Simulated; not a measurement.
**A computed series for ZnS: alloy series**

Take ZnS in the zinc blende structure (space group F-43m, No. 216; a = 5.3567 Å) as the base.

The other end (x = 1) is CdS in the zinc blende structure (space group F-43m, No. 216): 24.70 Å³/atom, gap 1.01 eV (both with PBEsol).

Cd replaces a fraction x of Zn; each row is one arrangement (x, atoms in the cell, starting space group or random), fully relaxed.

Levels (PAW): PBEsol (420 eV, scalar-relativistic without spin-orbit coupling); r2SCAN (500 eV, scalar-relativistic without spin-orbit coupling).

Band gaps by level, all at the geometries relaxed with PBEsol:

```csv
case,PBEsol,r2SCAN
base,2.09 eV,2.79 eV
"x(Cd) = 0.25, 8 atoms, P-43m",1.72 eV,2.38 eV
"x(Cd) = 0.667, 6 atoms, I-4m2",1.23 eV,1.84 eV
```

Single points use the geometry relaxed with PBEsol. Each cell is one ordered arrangement of few atoms, which overstates ordering effects compared with a random alloy. No phonon test of stability was made.
